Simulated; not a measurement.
Start from TiS$_{3}$ (space group P2_1/m, No. 11; layered, stacked along the Cartesian z axis).

```
CELL_PARAMETERS angstrom
      4.90313     0.00000     0.00000
      0.00000     3.37269     0.00000
     -1.08957     0.00000     8.61293
ATOMIC_POSITIONS crystal
  Ti 0.28422 0.75000 0.65514
  Ti 0.71578 0.25000 0.34486
  S  0.88173 0.75000 0.16879
  S  0.11827 0.25000 0.83121
  S  0.23791 0.25000 0.44836
  S  0.76209 0.75000 0.55164
  S  0.53539 0.25000 0.82513
  S  0.46461 0.75000 0.17487
```

Cartesian axes are those of the cell as printed.

Method: PBE-D3(BJ), scalar-relativistic without spin-orbit coupling.

Modification: uniaxial strain ε_xx = −2.02 %, all other strain components held at zero; the atoms relax in the strained cell.

Question: Predict the stress tensor and what it implies for the stiffness.

Answer: Stress of the strained cell less that of the base (GPa, compression positive):
```
   2.88    0.00   -0.03
   0.00    0.38    0.00
  -0.03    0.00    0.17
```

Then −Δσ_ii/ε with ε = -0.0202 gives secant stiffness values (nonlinear terms included at this strain): C11 ≈ 143 GPa and C12 ≈ 19 GPa.

Whether these cells are dynamically stable was not tested. The final runs are not spin-polarised.
